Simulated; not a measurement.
**Carrier doping in HfO2**

The reference is HfO$_{2}$ in the fluorite structure (space group Fm-3m, No. 225; a = 5.058 Å).

Carriers are added at fixed cell with a uniform background; the Fermi–Dirac width is that of 300 K.

Calculations: r2SCAN, PAW, 500 eV (no spin-orbit coupling; not spin-polarised, so that magnetism of the doped holes or electrons was not tested).

Notes on the quantities. Fermi level from band edge: Fermi level relative to the doped band's edge (positive inside the band; to 0.05 eV).

| change | Fermi level from band edge | gap between the host's bands |
|---|---|---|
| undoped | – | 4.30 eV |
| electrons 1.5×10^21 cm⁻³ | +0.20 eV | 4.30 eV |
| electrons 5.0×10^21 cm⁻³ | +0.40 eV | 4.30 eV |
| electrons 1.0×10^22 cm⁻³ | +0.55 eV | 4.31 eV |
| electrons 2.0×10^22 cm⁻³ | +0.70 eV | 4.31 eV |
| holes 1.5×10^21 cm⁻³ | +0.15 eV | 4.36 eV |
| holes 5.0×10^21 cm⁻³ | +0.35 eV | 4.49 eV |
| holes 1.0×10^22 cm⁻³ | +0.55 eV | 4.67 eV |
| holes 2.0×10^22 cm⁻³ | +0.70 eV | 5.03 eV |

Charged cell with a jellium background: band edges are those of the host's band count, energies are not comparable with the neutral cell, and many-body gap narrowing is missing. Spin-orbit coupling, missing from the scalar runs, can matter with Hf. Stability against distortions was not tested. This is not the structure that HfO2 has at room temperature and ambient pressure.
